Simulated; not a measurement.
**ZnSnN₂ (model structure, from the alpha NaFeO2 type, R-3m, No. 166)**

Method: HSE06 form with 20 % exact exchange (PAW).

Run with plane-wave cutoff 460 eV, 10×10×10 k mesh, Fermi–Dirac smearing 0.01 eV, scalar-relativistic PAW data made under PBE.

Cell (relaxed with PBE-D3(BJ)):

SnZnN$_{2}$ is taken in the trigonal space group R-3m, hexagonal axes (No. 166), Pearson symbol hR4. Lattice parameters: a = 3.175 Å, b = 3.175 Å, c = 15.466 Å, α = 90.00°, β = 90.00°, γ = 120.00°. Sn on 3a sees 6 N at 2.216 Å (octahedral). Zn on 3b is coordinated by 6 N at 2.266 Å (octahedral). N on 6c is surrounded by 3 Sn at 2.216 Å and 3 Zn at 2.266 Å (octahedral). (Neighbours: up to the widest gap in distance over summed covalent radii, below 1.35, at either atom; cation-cation and far metal-metal contacts left out.)
(The calculation used a cell of 4 atoms; values per cell refer to that cell.)

| Quantity | Result |
|---|---|
| band gap | 1.57 eV |
| smallest direct gap on the k points sampled | 1.74 eV |
| Γ–Γ gap | 1.75 eV |

Note: the cell keeps the symmetry of its start, so it can be a saddle point; cell and atoms aren't relaxed at this level (largest force 0.36 eV/Å, pressure -1.7 GPa).

Spin–orbit coupling is not included.

Computed values are for the static lattice.

A model structure was made by putting elements into a prototype or built by hand; it is no filed structure, need not be a known phase, and can be a saddle point held by its symmetry.

The program is a quantum-chemistry and plane-wave code.
